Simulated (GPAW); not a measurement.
**Short convergence ladders for Sn (diamond structure with one atom moved off its site, R-3m, 2 atoms in the cell)**

```yaml
crystal:
  lattice:
    - [0.00000, 3.25423, 3.25423]
    - [3.25423, 0.00000, 3.25423]
    - [3.25423, 3.25423, 0.00000]
  atoms:
    - { symbol: Sn, position: [0.00443, 0.00443, 0.00443] }
    - { symbol: Sn, position: [0.25000, 0.25000, 0.25000] }
```

Base method: PBE, GPAW PAW datasets PBE (gpaw-data 1.0.1) (plane waves; GPAW).

Base settings: mode = pw; ecut = 550 eV; xc = PBE; kpts = 3 3 3; mesh shift (steps) = 0 0 0; occupations.name = fermi-dirac; occupations.width = 0.02 eV; nbands = -6; convergence.bands = -4; symmetry.symmorphic = false.

The count of work is k-points × plane waves × bands × iterations; it is no time. Core times come from one kind of shared machine, to one figure; runs under 30 s give none.

**The k-point mesh**

Moved along: nbands, convergence.bands.

The second cell is the first with its lattice scaled by 0.98.

Only quantities that move along the ladder and can be compared are tabulated.

```tsv
kpts	free energy less the last step's (meV/atom)	energy of the compressed cell less the first (meV/atom)	pressure (GPa)	largest difference of a force vector from the last step's (eV/Å)	count of work / last	core time / last (rough)
2 2 2	1072.25	163.21	10.94	0.658	0.016	–
3 3 3	286.36	76.28	4.31	0.254	0.016	–
5 5 5	38.39	55.46	2.63	0.039	0.055	–
7 7 7	8.53	53.01	2.46	0.000	0.13	–
9 9 9	2.54	52.73	2.46	0.001	0.25	0.4
10 10 10	1.44	52.76	2.47	0.004	0.34	0.5
13 13 13	0.19	52.89	2.47	0.004	0.67	0.6
15 15 15	0.00	52.88	2.47	0.000	1.0	1
```

Coarsest kpts that holds the energy of the compressed cell less the first within 1 meV/atom of the last step, with all finer ones: 7 7 7, at 0.13 of the last step's count of work; the step before is off by 2.6 meV/atom.

Coarsest kpts that holds the pressure within 0.05 GPa of the last step, with all finer ones: 7 7 7, at 0.13 of the last step's count of work; the step before is off by 0.16 GPa.

Coarsest kpts that holds the free energy within 0.5 meV/atom of the last step, with all finer ones: 13 13 13; the step before is off by 1.4 meV/atom.

The energy difference between the two cells stays within 1 meV/atom of the last step's from 7 7 7 on, the total only from 13 13 13 on: much of the error is common to both cells and cancels.

**The k-point mesh at a smearing width of 0.3 eV**

In this ladder: occupations.width = 0.3 eV; nbands = -8; convergence.bands = default.

Only quantities that move along the ladder and can be compared are tabulated.

| kpts | free energy less the last step's (meV/atom) | pressure (GPa) | largest difference of a force vector from the last step's (eV/Å) | count of work / last | core time / last (rough) |
|---|---|---|---|---|---|
| 3 3 3 | 233.36 | 4.78 | 0.051 | 0.011 | – |
| 4 4 4 | 71.33 | 3.52 | 0.028 | 0.025 | – |
| 5 5 5 | 23.35 | 3.08 | 0.017 | 0.039 | – |
| 6 6 6 | 7.82 | 2.90 | 0.010 | 0.066 | – |
| 7 7 7 | 2.59 | 2.82 | 0.006 | 0.089 | 0.1 |
| 10 10 10 | 0.07 | 2.76 | 0.001 | 0.24 | 0.4 |
| 12 12 12 | 0.00 | 2.75 | 0.000 | 0.39 | 0.6 |
| 17 17 17 | 0.00 | 2.75 | 0.000 | 1.0 | 1 |

Coarsest kpts that holds the free energy within 2 meV/atom of the last step, with all finer ones: 10 10 10, at 0.24 of the last step's count of work and about 0.4 of the last step's time; the step before is off by 2.6 meV/atom.

Coarsest kpts that holds the forces within 0.005 eV/Å of the last step, with all finer ones: 10 10 10, at 0.24 of the last step's count of work and about 0.4 of the last step's time; the step before is off by 0.006 eV/Å.

Coarsest kpts that holds the pressure within 0.2 GPa of the last step, with all finer ones: 6 6 6, at 0.066 of the last step's count of work; the step before is off by 0.33 GPa.

On the base run: the starting cell has typed, rounded lattice constants, without a prior relaxation at this level. Its lattice was rescaled by up to half a per cent. One atom was moved a little off its site on purpose. In the base run, with a pressure of about 4 GPa the cell is away from its equilibrium volume at this level. Without a gap this mesh is coarse (it stands for a supercell whose shortest vector is 14 Å).
